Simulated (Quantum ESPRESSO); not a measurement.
Output of a Quantum ESPRESSO run (abridged):

```
     file Hf.pz-spn-kjpaw_psl.1.0.0.UPF: wavefunction(s)  5P renormalized
     file Zn.pz-dn-kjpaw_psl.1.0.0.UPF: wavefunction(s)  4S 3D renormalized
     G-vector sticks info
     --------------------
     sticks:   dense  smooth     PW     G-vecs:    dense   smooth      PW
     Sum        2053    1369    385                61527    33487    5065

     bravais-lattice index     =            2
     lattice parameter (alat)  =      13.4384  a.u.
     unit-cell volume          =     606.7068 (a.u.)^3
     number of atoms/cell      =            6
     number of atomic types    =            2
     number of electrons       =        72.00
     number of Kohn-Sham states=           43
     kinetic-energy cutoff     =      55.0000  Ry
     charge density cutoff     =     330.0000  Ry
     scf convergence threshold =      1.0E-11
     mixing beta               =       0.4000
     number of iterations used =            8  plain     mixing
     Exchange-correlation= SLA  PZ   NOGX NOGC
                           (   1   1   0   0   0   0   0)

     crystal axes: (cart. coord. in units of alat)
               a(1) = (  -0.500000   0.000000   0.500000 )
               a(2) = (   0.000000   0.500000   0.500000 )
               a(3) = (  -0.500000   0.500000   0.000000 )

     reciprocal axes: (cart. coord. in units 2 pi/alat)
               b(1) = ( -1.000000 -1.000000  1.000000 )
               b(2) = (  1.000000  1.000000  1.000000 )
               b(3) = ( -1.000000  1.000000 -1.000000 )

     ./Hf.pz-spn-kjpaw_psl.1.0.0.UPF
     Pseudo is Projector augmented-wave + core cor, Zval = 12.0
     Shape of augmentation charge: PSQ
     Using radial grid of 1271 points,  6 beta functions with:
     Q(r) pseudized with 0 coefficients

     ./Zn.pz-dn-kjpaw_psl.1.0.0.UPF
     Pseudo is Projector augmented-wave + core cor, Zval = 12.0
     Shape of augmentation charge: PSQ
   [... lines left out ...]

     48 Sym. Ops., with inversion, found (24 have fractional translation)

   Cartesian axes

     site n.     atom                  positions (alat units)
         1        Hf     tau(   1) = (  -0.7500000   0.7500000   0.7500000  )
         2        Hf     tau(   2) = (  -0.5000000   0.5000000   0.5000000  )
         3        Zn     tau(   3) = (  -0.3750000   0.3750000   0.1250000  )
         4        Zn     tau(   4) = (  -0.1250000   0.3750000   0.3750000  )
         5        Zn     tau(   5) = (  -0.1250000   0.1250000   0.1250000  )
         6        Zn     tau(   6) = (  -0.3750000   0.1250000   0.3750000  )

     number of k points=    10  Fermi-Dirac smearing, width (Ry)=  0.0073
                       cart. coord. in units 2pi/alat
        k(    1) = (   0.0000000   0.0000000   0.0000000), wk =   0.0080000
        k(    2) = (  -0.2000000   0.2000000  -0.2000000), wk =   0.0640000
        k(    3) = (  -0.4000000   0.4000000  -0.4000000), wk =   0.0640000
   [... 7 lines left out ...]

     Dense  grid:    61527 G-vectors     FFT dimensions: (  60,  60,  60)

     Smooth grid:    33487 G-vectors     FFT dimensions: (  48,  48,  48)

     Initial potential from superposition of free atoms

     starting charge      71.9863, renormalised to      72.0000
     Self-consistent Calculation

     iteration #  1     ecut=    55.00 Ry     beta= 0.40
     Davidson diagonalization with overlap
     ethr =  1.00E-02,  avg # of iterations =  2.4

     Threshold (ethr) on eigenvalues was too large:
     Diagonalizing with lowered threshold

     Davidson diagonalization with overlap
     ethr =  1.05E-04,  avg # of iterations =  6.2

     total energy              =   -2310.11881894 Ry
     estimated scf accuracy    <       0.08860267 Ry

     total magnetization       =     0.72 Bohr mag/cell
     absolute magnetization    =     0.73 Bohr mag/cell

     iteration #  2     ecut=    55.00 Ry     beta= 0.40
     Davidson diagonalization with overlap
     ethr =  1.23E-04,  avg # of iterations =  2.3

     total energy              =   -2310.13122306 Ry
     estimated scf accuracy    <       0.01267848 Ry

     total magnetization       =     0.71 Bohr mag/cell
     absolute magnetization    =     0.71 Bohr mag/cell

     iteration #  3     ecut=    55.00 Ry     beta= 0.40
     Davidson diagonalization with overlap
   [... lines left out ...]
     absolute magnetization    =     0.62 Bohr mag/cell

   [... 11 blocks of this kind left out ...]

     iteration # 15     ecut=    55.00 Ry     beta= 0.40
     Davidson diagonalization with overlap
     ethr =  1.00E-13,  avg # of iterations =  3.0

     total energy              =   -2310.13451071 Ry
     estimated scf accuracy    <          3.0E-11 Ry

     total magnetization       =    -0.00 Bohr mag/cell
     absolute magnetization    =     0.00 Bohr mag/cell

     iteration # 16     ecut=    55.00 Ry     beta= 0.40
     Davidson diagonalization with overlap
     ethr =  1.00E-13,  avg # of iterations =  1.6

     Magnetic moment per site  (integrated on atomic sphere of radius R)
     atom   1 (R=0.171)  charge=  9.8253  magn= -0.0000
     atom   2 (R=0.171)  charge=  9.8253  magn= -0.0000
     atom   3 (R=0.146)  charge= 10.6236  magn= -0.0000
     atom   4 (R=0.146)  charge= 10.6236  magn= -0.0000
     atom   5 (R=0.146)  charge= 10.6236  magn= -0.0000
     atom   6 (R=0.146)  charge= 10.6236  magn= -0.0000
     End of self-consistent calculation

 ------ SPIN UP ------------

          k = 0.0000 0.0000 0.0000 (  4279 PWs)   bands (ev):

   -47.1583 -47.0985 -15.9574 -15.9574 -15.9574 -15.6667 -15.6667 -15.6667
     4.1786   5.9773   6.2490   6.2490   6.2490   6.6027   6.6027   6.8338
     6.8338   6.8338   7.5093   7.5093   7.5093   7.5271   7.5271   7.5271
     7.5403   7.5403   8.0605   8.0605   8.0605  12.1240  12.3166  12.3166
    12.5539  12.5539  12.5539  13.3842  13.3842  13.3842  17.2142  18.6951
    18.6951  18.6951  18.9208

          k =-0.2000 0.2000-0.2000 (  4176 PWs)   bands (ev):

   -47.1541 -47.1027 -15.9690 -15.9690 -15.9560 -15.6711 -15.6546 -15.6546
     4.5480   6.1248   6.2934   6.3293   6.3293   6.6504   6.6504   6.7934
     6.8770   6.8770   7.3883   7.4286   7.4286   7.5056   7.5144   7.5144
     7.5291   7.5291   7.8734   7.8734   8.0609  10.3831  12.0533  12.0845
    12.0845  12.8069  12.8069  13.8611  13.8611  14.8286  17.9693  18.6248
    18.6248  18.7132  18.9132

   [... 8 blocks of this kind left out ...]

 ------ SPIN DOWN ----------

          k = 0.0000 0.0000 0.0000 (  4279 PWs)   bands (ev):

   -47.1583 -47.0985 -15.9574 -15.9574 -15.9574 -15.6667 -15.6667 -15.6667
     4.1786   5.9773   6.2490   6.2490   6.2490   6.6027   6.6027   6.8338
     6.8338   6.8338   7.5093   7.5093   7.5093   7.5271   7.5271   7.5271
     7.5403   7.5403   8.0605   8.0605   8.0605  12.1240  12.3166  12.3166
    12.5539  12.5539  12.5539  13.3842  13.3842  13.3842  17.2142  18.6951
    18.6951  18.6951  18.9208

          k =-0.2000 0.2000-0.2000 (  4176 PWs)   bands (ev):

   -47.1541 -47.1027 -15.9690 -15.9690 -15.9560 -15.6711 -15.6546 -15.6546
     4.5480   6.1248   6.2934   6.3293   6.3293   6.6504   6.6504   6.7934
     6.8770   6.8770   7.3883   7.4286   7.4286   7.5056   7.5144   7.5144
     7.5291   7.5291   7.8734   7.8734   8.0609  10.3831  12.0533  12.0845
    12.0845  12.8069  12.8069  13.8611  13.8611  14.8286  17.9693  18.6248
    18.6248  18.7132  18.9132

   [... 8 blocks of this kind left out ...]

     the Fermi energy is    14.4293 ev

!    total energy              =   -2310.13451071 Ry
     estimated scf accuracy    <          1.8E-12 Ry
     smearing contrib. (-TS)   =      -0.01465356 Ry
     internal energy E=F+TS    =   -2310.11985715 Ry

     The total energy is F=E-TS. E is the sum of the following terms:
     one-electron contribution =    -242.34918099 Ry
     hartree contribution      =     206.42059250 Ry
     xc contribution           =    -268.27630092 Ry
     ewald contribution        =    -529.83545937 Ry
     one-center paw contrib.   =   -1476.07950836 Ry

     total magnetization       =    -0.00 Bohr mag/cell
     absolute magnetization    =     0.00 Bohr mag/cell

     convergence has been achieved in  16 iterations

     Forces acting on atoms (cartesian axes, Ry/au):

     atom    1 type  1   force =     0.00000000    0.00000000    0.00000000
   [... zero for the other atoms too ...]

     Total force =     0.000000     Total SCF correction =     0.000000

          total   stress  (Ry/bohr**3)                   (kbar)     P=        0.02
   0.00000011   0.00000000   0.00000000            0.02        0.00        0.00
   0.00000000   0.00000011  -0.00000000            0.00        0.02       -0.00
   0.00000000  -0.00000000   0.00000011            0.00       -0.00        0.02

   JOB DONE.
```

**Question.** Write an input that gives this output.

**Answer.** Other spellings and defaults could give the same log, and not every line can be read from it. The input that was run (DFT, LDA (PZ), plane waves, PSlibrary PAW (LDA) pseudopotentials):

```fortran
&CONTROL
    calculation = 'scf',
    outdir = './out',
    pseudo_dir = './',
    tprnfor = .true.,
    tstress = .true.,
/
&SYSTEM
    ibrav = 2,
    celldm(1) = 13.43836026,
    nat = 6,
    ntyp = 2,
    ecutwfc = 55,
    ecutrho = 330,
    occupations = 'smearing',
    smearing = 'fermi-dirac',
    degauss = 0.0073499,
    nspin = 2,
    starting_magnetization(1) = 0.083,
/
&ELECTRONS
    conv_thr = 1.0e-11,
    mixing_beta = 0.4,
/
ATOMIC_SPECIES
Hf   178.4900  Hf.pz-spn-kjpaw_psl.1.0.0.UPF
Zn    65.3800  Zn.pz-dn-kjpaw_psl.1.0.0.UPF
ATOMIC_POSITIONS {alat}
Hf   -0.75000000    0.75000000    0.75000000
Hf   -0.50000000    0.50000000    0.50000000
Zn   -0.37500000    0.37500000    0.12500000
Zn   -0.12500000    0.37500000    0.37500000
Zn   -0.12500000    0.12500000    0.12500000
Zn   -0.37500000    0.12500000    0.37500000
K_POINTS {automatic}
5 5 5  0 0 0
```

The starting cell comes from a database of computed structures (which also holds hypothetical and non-ambient phases and stackings), without a prior relaxation at this level. Its lattice was rescaled by a random factor within 2.5 % of one. The starting moments vanished: the run ended non-magnetic.
